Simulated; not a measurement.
A structure of rock-salt TiN (1 1 0) on germanium (1 1 0) (film strained to the substrate, faces as cut) off equilibrium:

```
CELL_PARAMETERS angstrom
      4.07294     0.00000    -0.00865
      4.07294     5.76000     0.00834
     -2.09341     0.07899    26.71151
ATOMIC_POSITIONS crystal
  Ge 0.28964 0.50162 0.11970
  Ge 0.53844 0.75112 0.11631
  Ge 0.15428 0.99959 0.03596
  Ge 0.41088 0.25849 0.04534
  Ge 0.38460 0.50073 0.27169
  Ge 0.63296 0.75231 0.27150
  Ge 0.34729 0.99649 0.19373
  Ge 0.59714 0.24788 0.19564
  Ge 0.46330 0.49680 0.42572
  Ge 0.71299 0.74637 0.42426
  Ge 0.42193 0.00174 0.34807
  Ge 0.67136 0.25275 0.34873
  Ge 0.57116 0.44196 0.57939
  Ge 0.82263 0.69738 0.57220
  Ge 0.51048 0.97974 0.50217
  Ge 0.76037 0.22674 0.49979
  N  0.70198 0.72091 0.67021
  N  0.21310 0.21733 0.66975
  N  0.48550 0.46745 0.72171
  N  0.98529 0.96822 0.72222
  N  0.27063 0.21587 0.78410
  N  0.77176 0.71479 0.78389
  N  0.05508 0.96371 0.84150
  N  0.55570 0.46311 0.84179
  N  0.84052 0.71291 0.90288
  N  0.34421 0.20965 0.90347
  N  0.61957 0.46178 0.95509
  N  0.12928 0.95823 0.96094
  Ti 0.98669 0.46688 0.72334
  Ti 0.48488 0.96902 0.72385
  Ti 0.19432 0.72116 0.66646
  Ti 0.70818 0.22098 0.66642
  Ti 0.55605 0.96323 0.84247
  Ti 0.05588 0.46324 0.84238
  Ti 0.77057 0.21537 0.78296
  Ti 0.27037 0.71547 0.78281
  Ti 0.12407 0.45962 0.95804
  Ti 0.63306 0.95632 0.95827
  Ti 0.34161 0.71107 0.90128
  Ti 0.84112 0.21198 0.90173
```

All values below come from PBE (plane waves to 420 eV, PAW). No spin–orbit coupling; the runs are not spin-polarised. Its k-point mesh 8×5×1, Fermi–Dirac width 0.05 eV.

**Question.** What forces act on the atoms (eV/Å, in the order given), and what is the pressure?

**Answer.** 
| atom | Fx | Fy | Fz |
|---|---|---|---|
| Ge1 | -0.117 | -0.086 | 0.281 |
| Ge2 | -0.132 | -0.190 | -0.446 |
| Ge3 | 0.154 | -0.231 | 0.765 |
| Ge4 | -0.024 | 0.017 | -0.344 |
| Ge5 | -0.016 | -0.019 | 0.024 |
| Ge6 | -0.034 | -0.121 | -0.027 |
| Ge7 | -0.081 | 0.174 | 0.037 |
| Ge8 | -0.093 | 0.023 | 0.017 |
| Ge9 | -0.019 | -0.100 | -0.069 |
| Ge10 | -0.039 | -0.073 | -0.015 |
| Ge11 | -0.008 | -0.017 | -0.048 |
| Ge12 | -0.025 | -0.066 | -0.016 |
| Ge13 | 0.281 | 0.199 | 0.156 |
| Ge14 | -0.189 | 0.369 | 0.310 |
| Ge15 | -0.054 | 0.025 | -0.122 |
| Ge16 | -0.027 | 0.038 | -0.081 |
| N17 | -0.111 | -0.019 | 0.102 |
| N18 | 0.085 | 0.000 | 0.066 |
| N19 | -0.036 | 0.000 | 0.212 |
| N20 | -0.028 | -0.143 | 0.596 |
| N21 | 0.034 | 0.030 | -0.071 |
| N22 | 0.015 | -0.010 | 0.078 |
| N23 | 0.023 | -0.030 | 0.070 |
| N24 | -0.026 | -0.009 | 0.077 |
| N25 | 0.043 | -0.002 | -0.569 |
| N26 | 0.004 | 0.104 | -0.164 |
| N27 | 0.131 | -0.005 | -0.010 |
| N28 | 0.021 | -0.336 | -0.025 |
| Ti29 | 0.172 | 0.080 | -0.436 |
| Ti30 | -0.058 | -0.137 | -0.686 |
| Ti31 | 0.218 | -0.157 | 0.653 |
| Ti32 | -0.102 | -0.027 | 0.934 |
| Ti33 | 0.001 | 0.055 | 0.317 |
| Ti34 | 0.046 | 0.184 | 0.525 |
| Ti35 | 0.031 | -0.167 | -0.327 |
| Ti36 | 0.039 | 0.066 | -0.351 |
| Ti37 | -0.089 | 0.074 | -1.340 |
| Ti38 | -0.016 | 0.522 | -0.971 |
| Ti39 | -0.016 | -0.192 | 0.513 |
| Ti40 | 0.043 | 0.178 | 0.385 |

Pressure: 3.67 GPa.
